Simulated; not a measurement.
Start of a relaxation of Co-slab on Ti-slab (a run towards one local minimum of the spacing) (layers strained to one cell; started ferromagnetic):

```yaml
crystal:
  lattice:
    - [4.98696, 0.00000, 0.00000]
    - [-2.49348, 4.31883, 0.00000]
    - [0.00000, 0.00000, 33.31900]
  atoms:
    - { symbol: Ti, position: [0.33333, 0.33333, 0.27012] }
    - { symbol: Ti, position: [0.66667, 0.00000, 0.27012] }
    - { symbol: Ti, position: [0.00000, 0.66667, 0.27012] }
    - { symbol: Ti, position: [0.33333, 0.00000, 0.33915] }
    - { symbol: Ti, position: [0.66667, 0.66667, 0.33915] }
    - { symbol: Ti, position: [0.00000, 0.33333, 0.33915] }
    - { symbol: Ti, position: [0.33333, 0.33333, 0.40818] }
    - { symbol: Ti, position: [0.66667, 0.00000, 0.40818] }
    - { symbol: Ti, position: [0.00000, 0.66667, 0.40818] }
    - { symbol: Ti, position: [0.33333, 0.00000, 0.47721] }
    - { symbol: Ti, position: [0.66667, 0.66667, 0.47721] }
    - { symbol: Ti, position: [0.00000, 0.33333, 0.47721] }
    - { symbol: Co, position: [0.00000, 0.00000, 0.55026], spin: 1.7 }
    - { symbol: Co, position: [0.00000, 0.50000, 0.55026], spin: 1.7 }
    - { symbol: Co, position: [0.50000, 0.00000, 0.55026], spin: 1.7 }
    - { symbol: Co, position: [0.50000, 0.50000, 0.55026], spin: 1.7 }
    - { symbol: Co, position: [0.83333, 0.16667, 0.61013], spin: 1.7 }
    - { symbol: Co, position: [0.83333, 0.66667, 0.61013], spin: 1.7 }
    - { symbol: Co, position: [0.33333, 0.16667, 0.61013], spin: 1.7 }
    - { symbol: Co, position: [0.33333, 0.66667, 0.61013], spin: 1.7 }
    - { symbol: Co, position: [0.00000, 0.00000, 0.67001], spin: 1.7 }
    - { symbol: Co, position: [0.00000, 0.50000, 0.67001], spin: 1.7 }
    - { symbol: Co, position: [0.50000, 0.00000, 0.67001], spin: 1.7 }
    - { symbol: Co, position: [0.50000, 0.50000, 0.67001], spin: 1.7 }
    - { symbol: Co, position: [0.83333, 0.16667, 0.72989], spin: 1.7 }
    - { symbol: Co, position: [0.83333, 0.66667, 0.72989], spin: 1.7 }
    - { symbol: Co, position: [0.33333, 0.16667, 0.72989], spin: 1.7 }
    - { symbol: Co, position: [0.33333, 0.66667, 0.72989], spin: 1.7 }
```

All values below come from PBE+D3(BJ) (plane waves to 420 eV, PAW). Spin–orbit coupling is left out. Its k-point mesh 9×9×1, Fermi–Dirac width 0.05 eV. A dipole correction is on.

Held fixed: the whole cell; x and y of atoms 21, 22, 23, 24, 25, 26, 27, 28 are held; free forces relaxed under 0.012 eV/Å.

What does it relax into, and how much energy is released?

The energy falls by 0.979 eV, and the end has space group P3, which the start had and the run cannot lower; the largest move of an atom within the cell is 0.310 Å (Ti1).

```yaml
crystal:
  lattice:
    - [4.98696, 0.00000, 0.00000]
    - [-2.49348, 4.31883, 0.00000]
    - [0.00000, 0.00000, 33.31900]
  atoms:
    - { symbol: Ti, position: [0.33323, 0.33323, 0.27943] }
    - { symbol: Ti, position: [0.66677, 0.00000, 0.27943] }
    - { symbol: Ti, position: [0.00000, 0.66677, 0.27943] }
    - { symbol: Ti, position: [0.33360, 0.99995, 0.34463] }
    - { symbol: Ti, position: [0.66635, 0.66640, 0.34463] }
    - { symbol: Ti, position: [0.00005, 0.33365, 0.34463] }
    - { symbol: Ti, position: [0.33279, 0.33298, 0.41550] }
    - { symbol: Ti, position: [0.66702, 0.99981, 0.41550] }
    - { symbol: Ti, position: [0.00019, 0.66721, 0.41550] }
    - { symbol: Ti, position: [0.32788, 0.00108, 0.48365] }
    - { symbol: Ti, position: [0.67320, 0.67212, 0.48365] }
    - { symbol: Ti, position: [0.99892, 0.32680, 0.48365] }
    - { symbol: Co, position: [0.00000, 0.00000, 0.54517], spin: 1.7 }
    - { symbol: Co, position: [0.00238, 0.52562, 0.54547], spin: 1.7 }
    - { symbol: Co, position: [0.52323, 0.99762, 0.54547], spin: 1.7 }
    - { symbol: Co, position: [0.47438, 0.47677, 0.54547], spin: 1.7 }
    - { symbol: Co, position: [0.83934, 0.17392, 0.60491], spin: 1.7 }
    - { symbol: Co, position: [0.82608, 0.66543, 0.60491], spin: 1.7 }
    - { symbol: Co, position: [0.33457, 0.16066, 0.60491], spin: 1.7 }
    - { symbol: Co, position: [0.33333, 0.66667, 0.60474], spin: 1.7 }
    - { symbol: Co, position: [0.00000, 0.00000, 0.66512], spin: 1.7 }
    - { symbol: Co, position: [0.00000, 0.50000, 0.66509], spin: 1.7 }
    - { symbol: Co, position: [0.50000, 0.00000, 0.66509], spin: 1.7 }
    - { symbol: Co, position: [0.50000, 0.50000, 0.66509], spin: 1.7 }
    - { symbol: Co, position: [0.83333, 0.16667, 0.72348], spin: 1.7 }
    - { symbol: Co, position: [0.83333, 0.66667, 0.72348], spin: 1.7 }
    - { symbol: Co, position: [0.33333, 0.16667, 0.72348], spin: 1.7 }
    - { symbol: Co, position: [0.33333, 0.66667, 0.72361], spin: 1.7 }
```
